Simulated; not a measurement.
A bare Pt wire along [100], 9 atoms a period, relaxed period 2.649 Å, atoms relaxed at each strain.

| strain | energy (meV a period) | axial force (nN) |
|---|---|---|
| -0.015 | +47.9 | -4.04 |
| +0.015 | +40.9 | +3.13 |

Method: PBE (plane waves to 420 eV, PAW). Mesh 1×1×16. No spin polarisation, so a magnetic state wasn't tested. One-dimensional cell, 15 Å wide across the axis. An idealised model, cut from bulk fcc Pt along [100], but its period relaxed to far below the fcc lattice constant: the wire has collapsed along its axis into another structure, and the stiffness is that structure's, not that of an fcc [100] wire. Symmetry and one short period hold its shape; lower forms weren't sought. Values not marked SOC lack spin–orbit coupling. Buckling under compression is shut out by symmetry and the short period. Energies are free energies at a Fermi–Dirac width of 0.05 eV, from the unstrained cell.

Largest distance between nuclei across the axis 6.5 Å.

Work out the axial stiffness dF/dε in two ways, and what it means for a modulus.

From the forces: (+3.13 − (-4.04))/0.030 = 239 nN. From the energies: (E₊ + E₋)/(ε² c) = 0.0888 eV/(0.015² × 2.649 Å) = 149.0 eV/Å = 239 nN. The two agree to within 1 %. A modulus needs an area, which is a convention at this size: a disc as wide as the nuclei (6.5 Å) gives 720 GPa, one 2.5 Å wider 376 GPa.
